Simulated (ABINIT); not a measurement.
σyy against uniaxial strain in zinc-blende AlN (space group 216): C12 (ABINIT, LDA)

```xyz
2
Lattice="0.0000 2.1666 2.1666 2.1341 0.0000 2.1666 2.1341 2.1666 0.0000" Properties=species:S:1:pos:R:3 pbc="T T T"
Al     0.0000     0.0000     0.0000
N      3.2012     3.2499     3.2499
```

Method of the run: LDA (PW92), norm-conserving pseudopotentials (PseudoDojo nc-sr-04 LDA standard) (plane waves; ABINIT). Settings: pseudos = [Al.upf, N.upf]; ecut = 55 Ha; ixc = 7; occopt = 3; tsmear = 0.00036749 Ha; ngkpt = 14 14 14; nshiftk = 1; shiftk = 0 0 0; potentials = PseudoDojo nc-sr-04 LDA standard; nband = 9; kptopt = 1; nstep = 80; toldfe = 1e-09 Ha. The cell above is the first row's. The rows stretch one cube axis (x) by the strain ε and hold the other two. Stress is positive in tension. In all rows fractional positions and the k mesh are held.

```
ε (%)  σyy (GPa)
-----  ---------
-1.5       -2.58
-1.0       -1.68
-0.5       -0.81
0.0         0.02
0.5         0.83
1.0         1.61
1.5         2.36
2.0            ?
```

Question: Using a parabola, estimate the missing σyy at ε = 2.0 from the other rows, showing the fit.

Answer: Least squares gives σyy = 0.023 + 1.6457·ε - 0.0590·ε². Residuals (row less fit): -0.002, 0.002, 0.005, -0.003, -0.001, 0.000, 0.001; standard error 0.003 (degrees of freedom: 4). The slope at ε = 0, 1.6457 GPa per cent, gives C12 ≈ 100 × 1.6457 = 165 GPa, for the static lattice. At the withheld row, σyy = 0.023 + 1.6457 × 2.0 - 0.0590 × 2.0² = 3.078 GPa. The calculation gives 3.08 GPa, which the fit meets to the printed digits. The row lies outside the fitted rows, so this is an extrapolation. From the scatter of the fitted rows alone, a prediction at this place has a standard error of 0.006 GPa, so the miss is 0.3 times that.

Carrying the step between the two nearest rows on in a straight line would have given 3.11, off by 0.03; series whose last step already gives the withheld value aren't shown. The reference cell has the volume at which an earlier scan in this program and functional put its minimum by a fit. This is a metastable polymorph. The runs keep the symmetry of the cell, so they don't test it for distortions. The unstrained cell stands at a pressure of -0.02 GPa, and the constants belong to that pressure. By symmetry this strain leaves no force on the atoms; the largest in the rows is 0.000 eV/Å. Cutoffs and mesh are single choices, not tested for convergence of this quantity. Series with a scatter that would blur these digits, or in which a gap closes, are not shown. Strain series were run only where this level's volume lies within 10 % of a first guess from the measured size.
